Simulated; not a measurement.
A structure of monoclinic HfO2 with two N and one O vacancy, 48 sites off equilibrium:

```yaml
crystal:
  lattice:
    - [10.32305, 0.00000, 0.00000]
    - [0.00000, 10.42402, 0.00000]
    - [-0.89830, 0.00000, 5.27654]
  atoms:
    - { symbol: Hf, position: [0.13707, 0.22676, 0.71489] }
    - { symbol: Hf, position: [0.12924, 0.72152, 0.68318] }
    - { symbol: Hf, position: [0.64113, 0.22847, 0.70356] }
    - { symbol: Hf, position: [0.64243, 0.72913, 0.71495] }
    - { symbol: Hf, position: [0.36082, 0.26673, 0.28180] }
    - { symbol: Hf, position: [0.37361, 0.76762, 0.32642] }
    - { symbol: Hf, position: [0.86218, 0.27185, 0.29599] }
    - { symbol: Hf, position: [0.85894, 0.77088, 0.29304] }
    - { symbol: Hf, position: [0.36722, 0.47404, 0.78167] }
    - { symbol: Hf, position: [0.36671, 0.99555, 0.78793] }
    - { symbol: Hf, position: [0.86241, 0.47704, 0.79436] }
    - { symbol: Hf, position: [0.86755, 0.98121, 0.80017] }
    - { symbol: Hf, position: [0.13072, 0.03325, 0.20979] }
    - { symbol: Hf, position: [0.13953, 0.51978, 0.19695] }
    - { symbol: Hf, position: [0.63662, 0.01931, 0.20907] }
    - { symbol: Hf, position: [0.63727, 0.51815, 0.20517] }
    - { symbol: N, position: [0.03485, 0.08449, 0.85325] }
    - { symbol: O, position: [0.03399, 0.58082, 0.83962] }
    - { symbol: O, position: [0.53817, 0.08480, 0.84662] }
    - { symbol: O, position: [0.53363, 0.58743, 0.85071] }
    - { symbol: O, position: [0.46491, 0.41517, 0.14678] }
    - { symbol: O, position: [0.45155, 0.91239, 0.14385] }
    - { symbol: O, position: [0.96686, 0.41473, 0.15293] }
    - { symbol: O, position: [0.96952, 0.90564, 0.15534] }
    - { symbol: O, position: [0.46860, 0.33452, 0.64885] }
    - { symbol: O, position: [0.47348, 0.83666, 0.66291] }
    - { symbol: O, position: [0.96315, 0.33639, 0.65115] }
    - { symbol: O, position: [0.96554, 0.83242, 0.65326] }
    - { symbol: O, position: [0.03124, 0.16659, 0.35583] }
    - { symbol: O, position: [0.03180, 0.65922, 0.34253] }
    - { symbol: O, position: [0.53454, 0.16132, 0.34967] }
    - { symbol: O, position: [0.53593, 0.66018, 0.35516] }
    - { symbol: O, position: [0.22584, 0.38126, 0.96383] }
    - { symbol: O, position: [0.72466, 0.37095, 0.97657] }
    - { symbol: O, position: [0.72466, 0.86984, 0.98389] }
    - { symbol: N, position: [0.27647, 0.12127, 0.02297] }
    - { symbol: O, position: [0.26410, 0.66134, 0.01998] }
    - { symbol: O, position: [0.77304, 0.12649, 0.02877] }
    - { symbol: O, position: [0.77500, 0.62733, 0.02649] }
    - { symbol: O, position: [0.27528, 0.12797, 0.52064] }
    - { symbol: O, position: [0.27575, 0.61822, 0.52038] }
    - { symbol: O, position: [0.77308, 0.11944, 0.52166] }
    - { symbol: O, position: [0.77573, 0.61979, 0.52677] }
    - { symbol: O, position: [0.22785, 0.37965, 0.46050] }
    - { symbol: O, position: [0.22775, 0.87773, 0.49351] }
    - { symbol: O, position: [0.72295, 0.37730, 0.47586] }
    - { symbol: O, position: [0.72208, 0.87593, 0.47413] }
```

Calculation: PBE (plane waves to 420 eV, PAW). Spin–orbit coupling is left out. Its k-point mesh 2×2×4, Fermi–Dirac width 0.01 eV.

Task: What forces act on the atoms (eV/Å, in the order given), and what is the pressure?

Result: 
```
atom      Fx      Fy      Fz
----  ------  ------  ------
Hf1    0.424  -0.467   0.632
Hf2   -0.176  -0.145  -0.391
Hf3    0.118   0.082   0.140
Hf4    0.298  -0.032   0.257
Hf5   -0.427  -0.290  -0.318
Hf6    0.240  -0.167   0.048
Hf7   -0.097  -0.049  -0.233
Hf8   -0.236   0.007  -0.220
Hf9    0.012  -0.151  -0.304
Hf10  -0.049   0.624  -0.060
Hf11  -0.178   0.024  -0.306
Hf12   0.347   0.161  -0.037
Hf13  -0.322   0.458   0.220
Hf14   0.174  -0.191   0.199
Hf15   0.231  -0.153   0.264
Hf16   0.160   0.053   0.168
N17   -0.719  -0.262  -0.163
O18   -0.065   0.004   0.022
O19   -0.061   0.009  -0.170
O20   -0.081  -0.087  -0.002
O21    0.164   0.091  -0.059
O22   -0.341  -0.237  -0.073
O23    0.113   0.038   0.006
O24    0.243   0.029  -0.006
O25    0.155  -0.052   0.070
O26   -0.012   0.057   0.054
O27   -0.048   0.060   0.016
O28    0.256  -0.294  -0.058
O29   -0.114   0.165  -0.133
O30   -0.082   0.039   0.182
O31   -0.035   0.071  -0.005
O32   -0.172   0.094   0.098
O33   -0.052   0.039   0.093
O34   -0.038  -0.095   0.063
O35   -0.227  -0.038   0.089
N36    0.587   0.065  -0.090
O37   -0.128   0.495  -0.030
O38   -0.004   0.122  -0.004
O39    0.091   0.010  -0.014
O40    0.180  -0.109   0.004
O41    0.060  -0.020  -0.010
O42    0.094   0.001  -0.011
O43    0.099  -0.081  -0.050
O44   -0.095   0.147   0.065
O45   -0.127  -0.075   0.030
O46   -0.086  -0.006  -0.004
O47   -0.073   0.054   0.028
```

Pressure: 2.46 GPa.
